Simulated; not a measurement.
## What biaxial strain +2.00 %, plane normal [001], relaxed out of plane does to HfO2

Base system: HfO$_{2}$ in the fluorite structure (space group Fm-3m, No. 225; a = 5.0438 Å). Axes: x, y, z lie along the cube axes.

The change: tensile biaxial strain of 2.00 % in the plane normal to [001], as in epitaxy on a mismatched substrate; the out-of-plane cell vector and the atoms relax.

Method: plane-wave PAW DFT at the PBEsol level (unnamed code 420 eV), no SOC. k-mesh 11×11×11 (Γ-centred); smearing 0.05 eV (Fermi–Dirac).

| quantity | base | changed | shift |
|---|---|---|---|
| volume per atom | 10.69 Å³ | 11.05 Å³ | +0.354 Å³ |
| space group | Fm-3m (No. 225) | I4/mmm (No. 139) | – |
| shortest interatomic distance | 2.184 Å | 2.208 Å | +0.024 Å |
| energy relative to the base (free energy F) | 0 meV/atom | +17 meV/atom | +17 meV/atom |
| pressure (mean of the normal stresses, compression positive) | 0.0 kbar | -80.0 kbar | -80.06 kbar |
| band gap | 3.69 eV | 3.39 eV | -0.30 eV |
| gap character | – | indirect, M → X | – |
| electron mass | 1.1 mₑ along k, 0.70 mₑ across (at X) | 1.2 mₑ along k, 0.70 mₑ across (at X) | – |
| hole mass | – | 0.28 mₑ along k, 2.8 mₑ across (at X) | – |
| out-of-plane strain | – | -0.70 % | – |
| ratio −ε⊥/ε∥ | – | 0.35 | – |

Spin-orbit coupling, missing from the scalar runs, can matter with Hf. Masses are band curvatures over ±0.01 Å⁻¹ around the edge. Along k means along the line from Γ to the band edge. No phonon test of stability was made. This is not the structure that HfO2 has at room temperature and ambient pressure. Labels are those of the standard path for the cell's own space group.
